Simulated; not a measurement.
Candidates: A. rock-salt TaC (64 sites, 4×4×4 shifted; Cu moves farthest, 2.24 Å); B. rock-salt ZrN (64 sites, 4×4×4 shifted; Cu moves farthest, 2.30 Å); C. hexagonal WC (54 sites, 4×4×4 shifted along c; Cu moves farthest, 2.84 Å). Method: PBE, PAW (plane waves to 420 eV).

Barriers are those of the lowest checked hop between equivalent sites, from the lowest site run (climbing-image NEB, static, fixed cells, no finite-size terms; on the finer meshes named, energies are single points at the band's geometries). One hop need not carry long-range diffusion, and untried routes could be lower. Saddle orders were checked for a part of the study's bands only and are not shown. Spin-orbit coupling is left out.

**Question.** Rank these hosts by the lowest hop barrier of interstitial Cu, charge 0, lowest first.

**Answer.** B (0.90 eV), A (2.67 eV), C (5.92 eV)
